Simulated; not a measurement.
# Corundum Ga2O3 (metastable phase): band gap by level of theory

No measured value is used here.

| level (code) | value (eV) | cell (Å³/atom) |
|---|---|---|
| LDA | 2.81 (indirect) | 9.61 |
| PBE | 2.88 (indirect) | 9.61 |
| PBE+SOC | 2.88 (indirect) | 9.61 |
| PBE-D3(BJ) | 2.58 (indirect) | 9.89 |
| PBEsol-D3(BJ) | 2.85 (indirect) | 9.57 |
| r²SCAN+SOC | 3.58 (indirect) | 9.61 |
| r²SCAN-D4 | 3.64 (indirect) | 9.56 |
| HSE06 | 4.65 (indirect) | 9.61 |
| PBE0 | 5.36 (indirect) | 9.61 |
| r²SCAN0 | 5.87 (indirect) | 9.61 |
| Hartree–Fock | 13.94 (indirect) | 9.61 |

Computed values are for a static lattice. Spin–orbit coupling is included only where a level's name says +SOC; with heavier elements it mostly lowers gaps and can invert bands.  Values are at the measured cell (atoms relaxed with PBEsol); PBE-D3(BJ) at the level's own equilibrium cell; PBEsol-D3(BJ) at the level's own equilibrium cell; r²SCAN-D4 at the level's own equilibrium cell. Cutoffs and k meshes differ between the levels. The program's density-functional and Hartree–Fock values are scalar-relativistic unless marked +SOC, with PAW data made under PBE.

The program is a quantum-chemistry and plane-wave code.
